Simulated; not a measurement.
We look at the formation energy of KC8 (P6/mmm) from the elements. Reaction: K (bcc) + 8 C (graphite) → KC8 (P6/mmm). Negative: the products are lower in energy. The value is per atom of the solid.

KC8 (P6/mmm), 9 atoms in the cell; this is a structure built by hand that this text hasn't matched to a measured one, k-point mesh 8×8×6 on the run's own vectors.
```xyz
9
Lattice="0.0000 4.3046 2.4853 0.0000 -4.3046 2.4853 5.2608 0.0000 0.0000" Properties=species:S:1:pos:R:3 pbc="T T T"
C      0.0000    -0.7185     4.5121
C      0.0000    -1.4369     3.2677
C      0.0000     1.4369     3.2677
C      0.0000     0.7185     2.0233
C      0.0000    -2.8697     3.2677
C      0.0000     0.7185     4.5121
C      0.0000    -0.7185     2.0233
C      0.0000     2.8697     3.2677
K      2.6304     0.0000     3.2671
```

K (bcc, Im-3m), 1 atom in the cell, k-point mesh 16×16×16 on the run's own vectors. Conventional cell: a = b = c = 5.174 Å, α = β = γ = 90.00°.

C (graphite, P6₃/mmc), 4 atoms in the cell, k-point mesh 18×18×6 on the run's own vectors. Conventional cell: a = 2.4650 Å, b = 2.4650 Å, c = 6.7419 Å, α = 90.00°, β = 90.00°, γ = 120.00°.

Plane-wave PAW calculations with the program, its default PAW set, cutoff 420 eV, 500 eV for r2SCAN. The structures are at rest with PBE+D3(BJ); other levels are single points on them. Neutral cells; Fermi-Dirac smearing of at most 0.10 eV in the solids, energies taken to zero width. The lattices are those relaxed with PBE+D3(BJ), so at other levels the solids can be strained, which adds to the spread. A dispersion term (D3(BJ), or D4 for r2SCAN) was computed beside these levels and is taken off wherever the name lacks it. No zero-point or thermal terms. No structure search was made; lower ones may exist.

Q: Predict the value from r2SCAN.

A: -0.05 eV/atom, for K (bcc) + 8 C (graphite) → KC8 (P6/mmm).

Q: What do the other levels give, and how wide is the spread?

A: 
```csv
Level,value (eV/atom),less r2SCAN
PBE,-0.04,0.01
PBE+D3(BJ),-0.01,0.04
```

The levels span 0.04 eV/atom, from r2SCAN (-0.05) to PBE+D3(BJ) (-0.01).
